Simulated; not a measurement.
Consider this model of amorphous Zr20O41Sr.

```
CELL_PARAMETERS angstrom
      9.39612    -0.33440    -0.00204
     -0.33440     9.33095     0.16368
     -0.00204     0.16368     9.20033
ATOMIC_POSITIONS crystal
  Zr 0.95739 0.57997 0.81369
  Zr 0.42005 0.85265 0.57511
  Zr 0.25656 0.07611 0.15496
  Zr 0.06448 0.87059 0.55419
  Zr 0.23482 0.69241 0.25520
  Zr 0.61625 0.28814 0.33719
  Zr 0.25960 0.21411 0.47618
  Zr 0.91166 0.43802 0.49973
  Zr 0.39788 0.45388 0.05040
  Zr 0.70585 0.28325 0.97645
  Zr 0.03641 0.41301 0.16321
  Zr 0.90028 0.78069 0.15360
  Zr 0.38090 0.12142 0.79665
  Zr 0.24216 0.77721 0.92673
  Zr 0.72325 0.72467 0.47071
  Zr 0.93132 0.10422 0.32144
  Zr 0.56874 0.44299 0.65930
  Zr 0.74412 0.07823 0.64487
  Zr 0.60475 0.93365 0.19609
  Zr 0.63037 0.72548 0.84481
  O  0.73856 0.52970 0.77645
  O  0.25826 0.00333 0.60702
  O  0.09416 0.77059 0.76085
  O  0.01025 0.60258 0.27259
  O  0.52288 0.05180 0.64269
  O  0.12582 0.82862 0.12387
  O  0.71762 0.09375 0.39705
  O  0.62806 0.14986 0.13518
  O  0.47834 0.54016 0.86152
  O  0.32138 0.24949 0.00085
  O  0.06560 0.19838 0.13997
  O  0.53362 0.65540 0.60688
  O  0.61146 0.86954 0.99458
  O  0.85654 0.98762 0.14957
  O  0.46193 0.34377 0.49155
  O  0.73934 0.29731 0.57812
  O  0.25018 0.47177 0.22615
  O  0.07940 0.31440 0.41938
  O  0.91341 0.86323 0.39216
  O  0.58457 0.41381 0.13998
  O  0.84953 0.32570 0.28464
  O  0.38318 0.91510 0.20178
  O  0.55039 0.27519 0.82424
  O  0.39067 0.19007 0.29620
  O  0.41443 0.81899 0.79615
  O  0.84322 0.71078 0.95616
  O  0.23575 0.00267 0.92967
  O  0.14253 0.03994 0.35864
  O  0.12583 0.56477 0.96971
  O  0.70147 0.51070 0.44162
  O  0.95816 0.05748 0.58944
  O  0.72804 0.85050 0.67676
  O  0.00122 0.40931 0.69496
  O  0.27029 0.26123 0.69490
  O  0.70794 0.73474 0.24398
  O  0.92635 0.65211 0.57241
  O  0.55952 0.85923 0.41497
  O  0.24097 0.75728 0.46551
  O  0.36881 0.67612 0.07930
  O  0.79330 0.13940 0.84786
  O  0.90013 0.39510 0.98475
  Sr 0.04655 0.20013 0.85031
```

Methods: PBE, scalar-relativistic without spin-orbit coupling; r2SCAN, scalar-relativistic without spin-orbit coupling; HSE06, scalar-relativistic without spin-orbit coupling. Neutral PBE cell, which sets geometry, pressure and energy: sampling: a 2×2×2 Γ-centred mesh; Fermi-Dirac width 0.02 eV; no spin polarisation. Exact exchange is cut at the faces of this 9 Å cell, which leaves hybrid gaps a finite-size error.

The cell was made by melting and quenching with the CHGNet potential and then relaxed with DFT. O atoms were pushed apart during the dynamics, to hinder bonds among them. The hot cell started wider than the set density and was brought back towards it in steps. It is the lowest in DFT energy of 2 quenches. It is a model cell: composition and starting density were chosen by hand, and all elements were melted together. No dispersion term was used. The simulated quench is rapid and tends to freeze in more defects than a deposited or slowly cooled glass has. Values belong to this one cell and scatter from quench to quench. The volume was held where the preparation left it and the shape relaxed.

Question: Give the pressure and the spacing of the highest filled and lowest empty levels.

Answer: 
| Quantity | Result |
|---|---|
| Pressure on a 2×2×2 Γ-centred mesh | 0.27 GPa |
| Largest force and stress component on that mesh (the relaxation ran on the zone centre alone) | 0.11 eV/Å and 0.3 GPa |
| Level gap on a 2×2×2 Γ-centred mesh (PBE) | 3.52 eV |
| Level gap at the zone centre (PBE) | 3.61 eV |
| Level gap at the zone centre (r2SCAN) | 4.07 eV |
| Level gap at the zone centre (HSE06) | 5.14 eV |
| Distance between the nearest levels spread over more than a fifth of the atoms or a third of the atoms of their main element (six at least) (PBE, zone centre) | 3.73 eV |

Question: At PBE and the zone centre, how localised are the states just below and above the Fermi level (participation number: the atoms over which a state spreads)?

Answer: The highest filled state is spread over 7.4 atoms' worth, largest on O42, with weights by element (charge in smoothed Voronoi cells) O 0.95, Zr 0.05, Sr 0.00. The lowest empty state is spread over 19.8 atoms' worth, largest on Zr5, with weights by element (charge in smoothed Voronoi cells) Zr 0.63, O 0.36, Sr 0.00.

At PBE the levels at the filled edge of the gap are localised (band-tail or defect states).

Bonds are counted up to Zr-Zr 3.41 Å, Zr-O 2.72 Å, Zr-Sr 3.80 Å, O-O 1.58 Å, O-Sr 3.13 Å, Sr-Sr 4.18 Å. Two cations that share two anions don't count as bonded, nor two that share one unless they lie closer than Zr-Zr 3.32 Å, Zr-Sr 3.69 Å, Sr-Sr 4.07 Å.

Added carriers, by PBE, scalar-relativistic without spin-orbit coupling on the zone centre alone. Charged cells keep the cell fixed and stand in a uniform background, with no image correction, at a width of 0.01 eV; where the count is odd the moment is locked at 1 μB, unless the neutral cell bore moments. Each starts from the undistorted neutral geometry alone. PBE's self-interaction favours spread-out carriers, so it can miss traps that a hybrid finds.

Question: What happens at PBE when the cell takes an extra electron and the atoms relax?

Answer: Relaxation lowers the charged cell by 0.13 eV. The largest moves are Sr62 0.07 Å, O26 0.07 Å, O34 0.06 Å, O59 0.06 Å. The level that holds the added charge spreads over 14.5 atoms' worth, most on Zr5 (weight 0.18): a partly localised carrier. No bond crosses its cut-off with a change of over 0.15 Å (metal-metal contacts aside). Made neutral again at that geometry, the cell lies +0.21 eV from the neutral start.

Question: What happens at PBE when the cell takes a hole and the atoms relax?

Answer: Relaxation lowers the charged cell by 0.21 eV. The largest moves are O44 0.18 Å, O59 0.14 Å, Zr19 0.10 Å, O35 0.08 Å. The level that was emptied spreads over 4.6 atoms' worth, most on O42 (weight 0.39): a localised (trapped) carrier, which neighbours of that atom can share. No bond crosses its cut-off with a change of over 0.15 Å (metal-metal contacts aside). Made neutral again at that geometry, the cell lies +0.53 eV from the neutral start.
